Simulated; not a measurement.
## Ni3Ge (Pm-3m, No. 221, 4 atoms in the cell; start mp-21008): cohesive energy by level of theory

No measured value is used here.

```
level (code)           value (eV/atom)  cell (Å³/atom)
---------------------  ---------------  --------------
LDA                         ?           10.62
PBE                      4.78           11.45
PBEsol                      ?           10.95
PBE-D3(BJ)               5.26           11.05
r²SCAN                   4.69           11.03
r²SCAN+rVV10             4.95           10.93
```

Q: Fill in the missing entries.

A: 
- LDA, value (eV/atom): 6.06
- PBEsol, value (eV/atom): 5.48

Free atoms are in the lowest state found at each level, without spin–orbit coupling. For Ni this is a state without a moment at LDA and r²SCAN, but one with 2 μB at PBE and PBEsol; the real Ni atom is a triplet, so the levels don't all share one atomic reference state.  LDA, PBE, PBEsol, PBE-D3(BJ), r²SCAN, r²SCAN+rVV10: the relaxation could not lower the start's symmetry, so the cell can be a saddle point above a distorted one. Each level is taken at its own relaxed cell. Cutoffs differ between the levels. The program's density-functional and Hartree–Fock values are scalar-relativistic unless marked +SOC, with PAW data made under PBE.

A start named mp-… is a Materials Project structure, which need not be a measured phase.
